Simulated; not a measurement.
# Worked sum: formation energy of ZnNi (CsCl type, Pm-3m) from the elements

Subject: the formation energy of ZnNi (CsCl type, Pm-3m) from the elements. Reaction: Zn (hcp) + Ni (fcc) → ZnNi (CsCl type). The sign is products less reactants. The value is per atom of the solid.

ZnNi (CsCl type, Pm-3m), 2 atoms in the cell; this is a cell whose start was taken from, or built on, an entry of a structure database, and that this text hasn't matched to a measured one; spin state with PBE: no moments. Conventional cell: a = b = c = 2.891 Å, α = β = γ = 90.00°.

Ni (fcc, Fm-3m), 1 atom in the cell; spin state with PBE: net moment 0.6 μB a cell.

The program with PAW potentials; structures come from PBE relaxations, nuclei static, no net charge. The program runs with its PAW set soft_1. A dispersion term (D3(BJ), or D4 for r2SCAN) was computed beside these levels and is taken off wherever the name lacks it. Space groups of crystals are read within 0.01 Å. Spin states are those reached from the starting moments, not proven ground states.

Total energies of the cells in eV, at zero smearing width. They compare only within one column; the weights balance every element.

| cell | atoms | weight | PBE |
|---|---|---|---|
| ZnNi (CsCl type) | 2 | +2 | -9159.23131 |
| Zn (hcp) | 2 | −1 | -6638.06343 |
| Ni (fcc) | 1 | −2 | -5839.72514 |

PBE: 2 × (-9159.23131) − (-6638.06343) − 2 × (-5839.72514) = -0.949 eV; dividing by 4 atoms gives -0.24 eV/atom.

What follows from the PBE value: A formula unit of ZnNi has 2 atoms, so it forms with -0.2372 × 2 = -0.474 eV, or -45.7 kJ/mol at 96.485 kJ/mol per eV.
